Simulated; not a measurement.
## A computed series for ZnGeP2: response to strain

Consider ZnGeP2 in the chalcopyrite structure (space group I-42d, No. 122; a = 5.500 Å, c = 10.844 Å). Axes: x, y, z lie along a, b, c of the conventional cell.

Strains are applied to the cell and any free atomic positions relax; under biaxial strain the out-of-plane vector relaxes too.

Method: PBE, PAW, cutoff 420 eV, no spin-orbit coupling.

Candidates:
(a) uniaxial strain ε_xx = +4.35 %
(b) biaxial strain +1.50 %, plane normal [001], relaxed out of plane
(c) biaxial strain +3.58 %, plane normal [001], relaxed out of plane

Notes on the quantities. energy relative to the base: free energy F.

Q: Order them by energy relative to the base, lowest first.

A: (b) biaxial strain +1.50 %, plane normal [001], relaxed out of plane (+3.5 meV/atom), (a) uniaxial strain ε_xx = +4.35 % (+14 meV/atom), (c) biaxial strain +3.58 %, plane normal [001], relaxed out of plane (+19 meV/atom)

Stability against distortions was not tested.
